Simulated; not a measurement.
Size effect: TiTc (Pm-3m) beside Mo

TiTc (Pm-3m): ρ₀ = 7.11 μΩ·cm, ℓ = 8.85 nm. Mo (Im-3m): ρ₀ = 5.36 μΩ·cm, ℓ = 12.6 nm. Both at 300 K by PBEsol, DFPT electron-phonon coupling, linearised Boltzmann equation (plane waves, PAW, scalar-relativistic); third figures are kept for the arithmetic, and halving the electron mesh moves ρ₀ by up to 1 and 1 % at 300 K, and ℓ by up to 1 and 2 % (the most at any temperature). Cell of TiTc (Pm-3m): a = b = c = 3.068 Å, α = β = γ = 90.00°. On Mo: eigensolver warning.

Square wire of width d: ρ − ρ₀ = ρ₀ℓ × [0.75(1 − p)/d + 1.5R/((1 − R)D)], with p = 0.2, R = 0.5, D = d.

Problem. What are ρ₀ℓ and ρ(d)?

Solution. With D = d the size term is Kρ₀ℓ/d, K = 0.75 × 0.8 + 1.5 × 0.5/0.50 = 2.10. TiTc (Pm-3m): ρ₀ℓ = 6.29×10⁻¹⁶ Ω·m², ρ = 7.11 + 132/d. Mo: 6.75×10⁻¹⁶ Ω·m², ρ = 5.36 + 142/d (μΩ·cm, d in nm).

Problem. Where, if anywhere, do the two curves cross in favour of TiTc (Pm-3m)?

Solution. d* = K × (67.5 − 62.9)/(7.11 − 5.36) ≈ 5.5 nm; narrower wires favour TiTc (Pm-3m).

Problem. Tabulate ρL/d² for L = 1 μm against the trench width w. Take w = 9, 14, 20, 45 nm.

Solution. 
| w (nm) | ρ, TiTc (Pm-3m) (μΩ·cm) | Ω/μm, TiTc (Pm-3m) | ρ, Mo (μΩ·cm) | Ω/μm, Mo |
|---|---|---|---|---|
| 9 | 22 | 2700 | 21 | 2600 |
| 14 | 16.5 | 840 | 15.5 | 790 |
| 20 | 13.7 | 340 | 12.5 | 310 |
| 45 | 10.0 | 50 | 8.5 | 42 |

The line of Mo has the lower resistance at w = 9, 14, 20, 45 nm. At 9 nm the two differ by less than the mesh changes allow to tell.

The formula is the first-order form of the Fuchs-Sondheimer and Mayadas-Shatzkes models for a square wire of an isotropic metal and fails where d lies far under ℓ. Specularity, reflection and grain size are typed assumptions. With a current-weighted ℓ the product lies above the one-path value, by more the wider the paths spread. ρ₀ is phonon-limited: no impurities, no disorder, and the values belong to this polymorph, stable or not.

Formula and space group known from diffraction (Crystallography Open Database), not checked to be the room-temperature form: TiTc (Pm-3m).
